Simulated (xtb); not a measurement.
xtb 6.7.1, GFN2-xTB: Nb(NtBu)(F)(OiPr)2 (CC(C)[O][Nb]([F])(=[N]C(C)(C)C)[O]C(C)C), 38 atoms. The geometry is a generated start, not checked to be a minimum at this level.

| Quantity | Result |
|---|---|
| run flags | --grad |
| method | GFN2-xTB |
| --acc | 1 (default) |
| --etemp (K) | 300 (default) |
| basis functions | 89 |
| valence electrons | 92 |

Charge 0 and multiplicity 1 are set for this test and not shown to be the ground state.

One run each on 1 thread. Values of broydamp tried: 0.02, 0.05, 0.1, 0.2, 0.4 (default), 0.6, 0.8, 1.

Task: Predict the course of the SCC iterations along this series.

Result: Fewest SCC iterations: 0.1 with 18. The count rises to 47 at 1. All converge to one solution.

```csv
broydamp,SCC iterations,end
0.02,38,same solution
0.05,27,same solution
0.1,18,same solution
0.2,27,same solution
0.4 (default),39,same solution
0.6,41,same solution
0.8,43,same solution
1,47,same solution
```
